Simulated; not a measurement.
Consider HfN in the rock salt structure (space group Fm-3m, No. 225; a = 4.5257 Å; relaxed with 0.1 eV smearing). Axes: x, y, z lie along the cube axes.

Level of theory: DFT with r2SCAN, PAW potentials and a 500 eV plane-wave cutoff, spin-orbit coupling left out.

Strains are applied to the cell and any free atomic positions relax; under biaxial strain the out-of-plane vector relaxes too.

One change was made to it. Results:

The energy grows by 5.1 meV/atom.

### Question
Which of these changes matches the energy shift?
A) biaxial strain −1.50 %, plane normal [001], relaxed out of plane
B) biaxial strain −2.50 %, plane normal [001], relaxed out of plane
C) biaxial strain −2.00 %, plane normal [001], relaxed out of plane
D) biaxial strain −1.00 %, plane normal [001], relaxed out of plane

### Answer
D, biaxial strain −1.00 %, plane normal [001], relaxed out of plane. For comparison, the energy relative to the base in the other runs: biaxial strain −2.00 %, plane normal [001], relaxed out of plane gives +21 meV/atom; biaxial strain −1.50 %, plane normal [001], relaxed out of plane gives +12 meV/atom; biaxial strain −2.50 %, plane normal [001], relaxed out of plane gives +34 meV/atom.

No phonon test of stability was made. All final runs are without spin polarisation. An odd electron count without spin: HfN.
